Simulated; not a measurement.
ZnSe with two functionals, biaxial strain +0.85 %, plane normal [110], relaxed out of plane

The reference is ZnSe in the zinc blende structure (space group F-43m, No. 216; a = 5.733 Å). Axes: x, y, z lie along the cube axes.

(Cell as relaxed with PBE.)

Levels (PAW): PBE (420 eV, scalar-relativistic without spin-orbit coupling); r2SCAN (500 eV, no SOC).

Each level relaxes its own structure.

```json
[
 {"base": "volume per atom", "PBE": "23.55 Å³", "r2SCAN": "22.73 Å³"},
 {"base": "lattice parameter a", "PBE": "10.834 bohr", "r2SCAN": "10.706 bohr"},
 {"base": "band gap", "PBE": "1.15 eV", "r2SCAN": "1.87 eV"}
]
```

One thing is altered: tensile biaxial strain of 0.85 % in the plane normal to [110], as in epitaxy on a mismatched substrate; the out-of-plane cell vector and the atoms relax.

| quantity | PBE | r2SCAN |
|---|---|---|
| volume per atom | 23.82 Å³ | ___ |
| pressure (mean of the normal stresses, compression positive) | -0.62 GPa | ___ |

Q: Given the PBE results, estimate those of r2SCAN.

A: 
- volume per atom, r2SCAN: 22.98 Å³
- pressure (mean of the normal stresses, compression positive), r2SCAN: -0.70 GPa

PBE's volume per atom lies 0.84 Å³ above r2SCAN's (3.6 %); PBE's pressure lies 0.08 GPa above r2SCAN's. Neither level is exact; r2SCAN is the comparison here, not a measurement.

A biaxial case was relaxed in a doubled cell and then solved in the primitive one. Whether these cells are dynamically stable was not tested.
